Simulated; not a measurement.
Starting structure for H on the 1x1 (110) surface of rutile TiO2 (cut with top plane O), one in a 1x1 cell, started at the site 'top O'.

Host crystal: rutile TiO2, with a band gap (PBE, scalar-relativistic without spin-orbit coupling).

```yaml
crystal:
  lattice:
    - [2.96382, 0.00000, 0.00000]
    - [0.00000, 6.56689, 0.00000]
    - [0.00000, 0.00000, 31.50000]
  atoms:
    - { symbol: O, position: [0.00000, 0.00000, 0.29869] }
    - { symbol: O, position: [0.50000, 0.68846, 0.33664] }
    - { symbol: O, position: [0.50000, 0.31154, 0.33664] }
    - { symbol: Ti, position: [0.00000, 0.50000, 0.34831] }
    - { symbol: Ti, position: [0.50000, 0.00000, 0.33246] }
    - { symbol: O, position: [0.00000, 0.00000, 0.38055] }
    - { symbol: O, position: [0.00000, 0.50000, 0.40535] }
    - { symbol: O, position: [0.50000, 0.19592, 0.44574] }
    - { symbol: O, position: [0.50000, 0.80408, 0.44574] }
    - { symbol: Ti, position: [0.00000, 0.00000, 0.43812] }
    - { symbol: Ti, position: [0.50000, 0.50000, 0.45163] }
    - { symbol: O, position: [0.00000, 0.50000, 0.48751] }
    - { symbol: O, position: [0.00000, 0.00000, 0.51249] }
    - { symbol: O, position: [0.50000, 0.69592, 0.55426] }
    - { symbol: O, position: [0.50000, 0.30408, 0.55426] }
    - { symbol: Ti, position: [0.00000, 0.50000, 0.56188] }
    - { symbol: Ti, position: [0.50000, 0.00000, 0.54837] }
    - { symbol: O, position: [0.00000, 0.00000, 0.59465] }
    - { symbol: O, position: [0.00000, 0.50000, 0.61945] }
    - { symbol: O, position: [0.50000, 0.18846, 0.66336] }
    - { symbol: O, position: [0.50000, 0.81154, 0.66336] }
    - { symbol: Ti, position: [0.00000, 0.00000, 0.65169] }
    - { symbol: Ti, position: [0.50000, 0.50000, 0.66754] }
    - { symbol: O, position: [0.00000, 0.50000, 0.70131] }
    - { symbol: H, position: [0.00000, 0.50000, 0.73242] }
```

Calculation: PBE (plane waves to 420 eV, PAW).

Set-up: 25 atoms, 12.7 Å thick at the start under the adsorbate; mesh 8x3x1; 0.01 eV smearing; dipole correction on; 12 atoms held, the rest relaxed; start symmetry kept, larger cells not searched; spin-polarised, no spin-orbit, no U, no dispersion correction. Held atoms (counted from 1): 1, 2, 3, 4, 5, 6, 7, 8, 9, 10, 11, 12.

**Question.** Which atoms move most when this structure relaxes, how far, and what energy is gained?

**Answer.** the energy falls by 0.98 eV. The run ends with a moment of 0.7 μB a cell, a value that depends on the mesh. At the end it is bonded to O. In PBE it is, or lies within 0.03 eV of, the lowest of the starts that converged. Moves over a fifth of the largest (Å, atoms counted from 1):

```
atom    Δx    Δy     Δz
----  ----  ----  -----
Ti23  0.00  0.00  -0.21
Ti16  0.00  0.00  -0.15
O24   0.00  0.00   0.11
H25   0.00  0.00   0.09
```

Path of the relaxation:

```csv
step,E − E_final (eV),largest force component (eV/Å)
1,0.981,6.681
2,0.307,3.088
3,0.032,0.507
4,0.017,0.276
6,0.005,0.369
8,0.001,0.035
9,0.000,0.040
10,0.000,0.029
```
